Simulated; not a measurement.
```
CELL_PARAMETERS angstrom
      4.02918     0.00000     0.00000
     -2.01459     3.48937     0.00000
      0.00000     0.00000    18.81578
ATOMIC_POSITIONS crystal
  Mg 0.00000 0.00000 0.00117
  S  0.00000 0.00000 0.13218
  Mg 0.33333 0.66667 0.17587
  S  0.33333 0.66667 0.30707
  Zn 0.66667 0.33333 0.34476
  S  0.66667 0.33333 0.47014
  Zn 0.00000 0.00000 0.50727
  S  0.00000 0.00000 0.63282
  Zn 0.33333 0.66667 0.67004
  S  0.33333 0.66667 0.79556
  Zn 0.66667 0.33333 0.83308
  S  0.66667 0.33333 0.95849
```

Computed with PBE (plane waves to 420 eV, PAW). No spin–orbit coupling; PBE gaps are too small against experiment. Its k-point mesh 9×9×2, Fermi–Dirac width 0.01 eV.

Task: This cell holds two materials in layers. Name them, and give its gap.

Result: A (111) superlattice of 2 double layers of MgS and 4 of ZnS (both in the zinc blende type), in-plane lattice that of MgS; the cell holds Mg2S6Zn4 (MgS held in this type, which need not be the stable form).
strain of bulk ZnS held on this lattice, in plane and along the normal: +4.68 %, then -2.56 %
PBE gap of the superlattice over the mesh and listed points off it: 1.91 eV
